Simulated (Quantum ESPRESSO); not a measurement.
Worked example: self-consistent single point of LiTaO3 (R3c, 10 atoms in the cell) in Quantum ESPRESSO

Method: PBE, GBRV 1.5 ultrasoft (PBE) pseudopotentials (plane waves; Quantum ESPRESSO 7.5).

The input file:

```fortran
&CONTROL
    calculation = 'scf'
    prefix = 'LiTaO3'
    outdir = './out'
    pseudo_dir = './'
    verbosity = 'high'
    tprnfor = .true.
    tstress = .true.
/
&SYSTEM
    ibrav = 0
    nat = 10
    ntyp = 3
    ecutwfc = 40
    ecutrho = 320
    occupations = 'fixed'
    nbnd = 38
/
&ELECTRONS
    conv_thr = 1.0e-11
    mixing_beta = 0.3
/
ATOMIC_SPECIES
Li     6.9400  li_pbe_v1.4.uspp.F.UPF
Ta   180.9479  ta_pbe_v1.uspp.F.UPF
O     15.9990  o_pbe_v1.2.uspp.F.UPF
ATOMIC_POSITIONS {angstrom}
Li    0.00000000    0.00000000    9.84085683
Li    0.00000000    0.00000000    2.97622833
Ta    0.00000000    0.00000000    0.00745499
Ta    0.00000000    0.00000000    6.87208349
O     0.99440698    1.31760389    5.92412863
O    -1.63828194    0.20237976    5.92412863
O     0.64387495   -1.51998366    5.92412863
O    -0.64387495    1.42543570    8.21233813
O     1.55640100   -0.15510578    8.21233813
O    -0.91252605   -1.27032991    8.21233813
K_POINTS {automatic}
5 5 5  0 0 0
CELL_PARAMETERS {angstrom}
   2.55080798     1.47270968     4.57641900
  -2.55080798     1.47270968     4.57641900
   0.00000000    -2.94541935     4.57641900
```

Output, abridged:

```
     Message from routine setup:
     using ibrav=0 with symmetry is DISCOURAGED, use correct ibrav instead
     G-vector sticks info
     --------------------
     sticks:   dense  smooth     PW     G-vecs:    dense   smooth      PW
     Sum        2241    1119    339                67363    23837    3943

     bravais-lattice index     =            0
     lattice parameter (alat)  =      10.2845  a.u.
     unit-cell volume          =     696.0950 (a.u.)^3
     number of atoms/cell      =           10
     number of atomic types    =            3
     number of electrons       =        68.00
     number of Kohn-Sham states=           38
     kinetic-energy cutoff     =      40.0000  Ry
     charge density cutoff     =     320.0000  Ry
     scf convergence threshold =      1.0E-11
     mixing beta               =       0.3000
     number of iterations used =            8  plain     mixing
     Exchange-correlation= SLA  PW   PBE  PBE
                           (   1   4   3   4   0   0   0)

     crystal axes: (cart. coord. in units of alat)
               a(1) = (   0.468697   0.270602   0.840891 )
               a(2) = (  -0.468697   0.270602   0.840891 )
               a(3) = (   0.000000  -0.541204   0.840891 )

     reciprocal axes: (cart. coord. in units 2 pi/alat)
               b(1) = (  1.066788  0.615910  0.396405 )
               b(2) = ( -1.066788  0.615910  0.396405 )
               b(3) = (  0.000000 -1.231821  0.396405 )

     ./li_pbe_v1.4.uspp.F.UPF
     Pseudo is Ultrasoft, Zval =  3.0
     Using radial grid of  751 points,  5 beta functions with:
     Q(r) pseudized with 10 coefficients,  rinner =    1.150   1.150   1.150

     ./ta_pbe_v1.uspp.F.UPF
     Pseudo is Ultrasoft + core correction, Zval = 13.0
     Using radial grid of  921 points,  7 beta functions with:
     Q(r) pseudized with  6 coefficients,  rinner =    1.300   1.300   1.300
   [... lines left out ...]
         3        Ta     tau(   3) = (  0.0005430  0.0005430  0.0005430  )
         4        Ta     tau(   4) = (  0.5005430  0.5005430  0.5005430  )
         5        O      tau(   5) = (  0.7755300  0.3856900  0.1332700  )
         6        O      tau(   6) = (  0.1332700  0.7755300  0.3856900  )
         7        O      tau(   7) = (  0.3856900  0.1332700  0.7755300  )
         8        O      tau(   8) = (  0.6332700  0.8856900  0.2755300  )
         9        O      tau(   9) = (  0.8856900  0.2755300  0.6332700  )
        10        O      tau(  10) = (  0.2755300  0.6332700  0.8856900  )

     number of k points=    19
                       cart. coord. in units 2pi/alat
        k(    1) = (   0.0000000   0.0000000   0.0000000), wk =   0.0160000
        k(    2) = (   0.0000000  -0.2463642   0.0792810), wk =   0.0960000
        k(    3) = (   0.0000000  -0.4927284   0.1585619), wk =   0.0960000
   [... 16 lines left out ...]

     Dense  grid:    67363 G-vectors     FFT dimensions: (  60,  60,  60)

     Smooth grid:    23837 G-vectors     FFT dimensions: (  48,  48,  48)

     Initial potential from superposition of free atoms

     starting charge      67.0963, renormalised to      68.0000

     negative rho (up, down):  1.901E-01 0.000E+00
     Self-consistent Calculation

     iteration #  1     ecut=    40.00 Ry     beta= 0.30
     Davidson diagonalization with overlap

---- Real-time Memory Report at c_bands before calling an iterative solver
           441 MiB given to the printing process from OS
            94 MiB allocation reported by mallinfo(arena+hblkhd)
------------------
     ethr =  1.00E-02,  avg # of iterations =  2.0

     negative rho (up, down):  1.911E-01 0.000E+00

     total energy              =    -507.10299007 Ry
     estimated scf accuracy    <       3.05765078 Ry

     iteration #  2     ecut=    40.00 Ry     beta= 0.30
     Davidson diagonalization with overlap

---- Real-time Memory Report at c_bands before calling an iterative solver
           483 MiB given to the printing process from OS
           129 MiB allocation reported by mallinfo(arena+hblkhd)
------------------
     ethr =  4.50E-03,  avg # of iterations =  2.0

     negative rho (up, down):  1.926E-01 0.000E+00

     total energy              =    -507.53190492 Ry
   [... lines left out ...]
     estimated scf accuracy    <       0.08738139 Ry

   [... 12 blocks of this kind left out ...]

     iteration # 16     ecut=    40.00 Ry     beta= 0.30
     Davidson diagonalization with overlap

---- Real-time Memory Report at c_bands before calling an iterative solver
           498 MiB given to the printing process from OS
           134 MiB allocation reported by mallinfo(arena+hblkhd)
------------------
     ethr =  1.30E-13,  avg # of iterations =  2.3

     negative rho (up, down):  1.967E-01 0.000E+00

     total energy              =    -507.60893023 Ry
     estimated scf accuracy    <          3.0E-11 Ry

     iteration # 17     ecut=    40.00 Ry     beta= 0.30
     Davidson diagonalization with overlap

---- Real-time Memory Report at c_bands before calling an iterative solver
           498 MiB given to the printing process from OS
           134 MiB allocation reported by mallinfo(arena+hblkhd)
------------------
     ethr =  1.00E-13,  avg # of iterations =  2.6

     negative rho (up, down):  1.967E-01 0.000E+00
     End of self-consistent calculation

          k = 0.0000 0.0000 0.0000 (  2957 PWs)   bands (ev):

   -58.8876 -58.8828 -34.5428 -34.5396 -25.5757 -25.5757 -25.5455 -25.4521
   -25.4521 -25.3984  -9.4809  -8.5658  -8.5658  -7.5398  -7.3649  -7.3649
     3.1889   3.2338   3.2338   3.5897   3.5897   3.9176   5.6461   5.6461
     5.8066   6.5943   7.1517   7.2990   7.2990   7.4603   7.4603   7.5992
     7.9393   7.9393  11.9506  11.9506  12.2953  13.9872

     occupation numbers
     1.0000   1.0000   1.0000   1.0000   1.0000   1.0000   1.0000   1.0000
     1.0000   1.0000   1.0000   1.0000   1.0000   1.0000   1.0000   1.0000
     1.0000   1.0000   1.0000   1.0000   1.0000   1.0000   1.0000   1.0000
     1.0000   1.0000   1.0000   1.0000   1.0000   1.0000   1.0000   1.0000
     1.0000   1.0000   0.0000   0.0000   0.0000   0.0000

          k = 0.0000-0.2464 0.0793 (  2981 PWs)   bands (ev):

   -58.8871 -58.8833 -34.5425 -34.5399 -25.5659 -25.5645 -25.5316 -25.4653
   -25.4645 -25.4126  -9.3045  -8.4761  -8.4699  -7.6743  -7.5528  -7.5017
     3.2510   3.3991   3.5337   3.7219   3.8865   4.1851   5.2612   5.4706
     5.4823   6.5569   6.8254   6.9824   7.2440   7.3955   7.5807   7.6224
     7.7674   7.8742  12.1403  12.1431  12.5290  14.1038

     occupation numbers
     1.0000   1.0000   1.0000   1.0000   1.0000   1.0000   1.0000   1.0000
     1.0000   1.0000   1.0000   1.0000   1.0000   1.0000   1.0000   1.0000
     1.0000   1.0000   1.0000   1.0000   1.0000   1.0000   1.0000   1.0000
     1.0000   1.0000   1.0000   1.0000   1.0000   1.0000   1.0000   1.0000
     1.0000   1.0000   0.0000   0.0000   0.0000   0.0000

   [... 17 blocks of this kind left out ...]

     highest occupied, lowest unoccupied level (ev):     7.9568   11.9506

!    total energy              =    -507.60893023 Ry
     estimated scf accuracy    <          3.7E-13 Ry

     The total energy is the sum of the following terms:
     one-electron contribution =    -141.83117944 Ry
     hartree contribution      =     102.95121571 Ry
     xc contribution           =    -135.66109703 Ry
     ewald contribution        =    -333.06786947 Ry

     convergence has been achieved in  17 iterations

     negative rho (up, down):  1.967E-01 0.000E+00

     Forces acting on atoms (cartesian axes, Ry/au):

     atom    1 type  1   force =     0.00000000   -0.00000000    0.00073358
     atom    2 type  1   force =     0.00000000    0.00000000    0.00073358
     atom    3 type  2   force =     0.00000000    0.00000000    0.01030823
     atom    4 type  2   force =     0.00000000    0.00000000    0.01030823
     atom    5 type  3   force =     0.00192611    0.01511474   -0.00368060
     atom    6 type  3   force =    -0.01405281   -0.00588931   -0.00368060
     atom    7 type  3   force =     0.01212669   -0.00922543   -0.00368060
     atom    8 type  3   force =    -0.01212669   -0.00922543   -0.00368060
     atom    9 type  3   force =    -0.00192611    0.01511474   -0.00368060
     atom   10 type  3   force =     0.01405281   -0.00588931   -0.00368060

     Total force =     0.041084     Total SCF correction =     0.000002

     negative rho (up, down):  1.967E-01 0.000E+00
          total   stress  (Ry/bohr**3)                   (kbar)     P=       95.66
   0.00066526   0.00000000   0.00000000           97.86        0.00        0.00
   0.00000000   0.00066526  -0.00000000            0.00       97.86       -0.00
   0.00000000  -0.00000000   0.00062025            0.00       -0.00       91.24

   JOB DONE.
```

The run converged in 17 iterations.

The starting cell comes from a database of computed structures (which also holds hypothetical and non-ambient phases and stackings), without a prior relaxation at this level. Its lattice was rescaled by a random factor within 2.5 % of one. Spin-orbit coupling is off. With a pressure of about 10 GPa the cell is away from its equilibrium volume at this level.

Cost on one core of a shared machine: roughly 90 s.
